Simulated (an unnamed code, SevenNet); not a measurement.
Elastic constant C12 (GPa) of solids drawn from the class of intermetallic compounds, at two levels: the machine-learned potential SevenNet-l3i5 (trained on PBE and PBE+U data), and r²SCAN in the unnamed code (PAW).

| solid | SevenNet-l3i5 | r²SCAN | shift (%) |
|---|---|---|---|
| L1₂ (Cu3Au-type) Pt3Ti | 195 | 199 | +2.1 |
| L1₂ (Cu3Au-type) Al3Sc | 54.1 | 41.7 | -23 |
| CsCl-type RuAl | 147 | 158 | +7.5 |
| fluorite AuAl2 | 92.0 | 97.4 | +5.9 |
| CsCl-type PdIn | 115 | 122 | +6.1 |
| fluorite PtAl2 | 125 | 117 | -6.4 |

The shifts run from -23 % to +7.5 %, with a median of +4.0 %.

Over all 6 rows r²SCAN is the larger in 4.

The unnamed code's runs of these crystals have no spin polarisation.

Spin–orbit coupling is left out, also for the solids with elements from indium on (L1₂ (Cu3Au-type) Pt3Ti, fluorite AuAl2, CsCl-type PdIn, fluorite PtAl2); its size isn't shown.

Each level is taken at its own relaxed cell. The unnamed code's density-functional and Hartree–Fock values are scalar-relativistic unless marked +SOC, with PAW data made under PBE.

The unnamed code is a first-principles code.
